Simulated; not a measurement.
**NaCl, response to strain**

The reference is NaCl in the rock salt structure (space group Fm-3m, No. 225; a = 5.6955 Å). Axes: x, y, z lie along the cube axes.

Strains are applied to the cell and any free atomic positions relax.

Level of theory: PBE (plane waves to 420 eV, PAW, no spin-orbit coupling).

Notes on the quantities. energy relative to the base: free energy F.

```json
[
 {"uniaxial strain ε_zz (%)": "0", "energy relative to the base (meV/atom)": "0.0"},
 {"uniaxial strain ε_zz (%)": "0.5", "energy relative to the base (meV/atom)": "0.1"},
 {"uniaxial strain ε_zz (%)": "1", "energy relative to the base (meV/atom)": "0.3"},
 {"uniaxial strain ε_zz (%)": "1.5", "energy relative to the base (meV/atom)": "?"},
 {"uniaxial strain ε_zz (%)": "2", "energy relative to the base (meV/atom)": "1.2"},
 {"uniaxial strain ε_zz (%)": "2.5", "energy relative to the base (meV/atom)": "1.9"},
 {"uniaxial strain ε_zz (%)": "3", "energy relative to the base (meV/atom)": "2.7"}
]
```

**Question.** Fit ΔE = Aε² + Bε³ (ε in %) to the rows shown and predict the withheld row.

**Answer.** Least squares on the printed values gives A = 0.308 and B = -0.0025 meV/atom (largest residual 0.0 meV/atom); this predicts 0.7 meV/atom, and the run gives 0.7 meV/atom, in agreement.

Stability against distortions was not tested.

The program is a first-principles code.
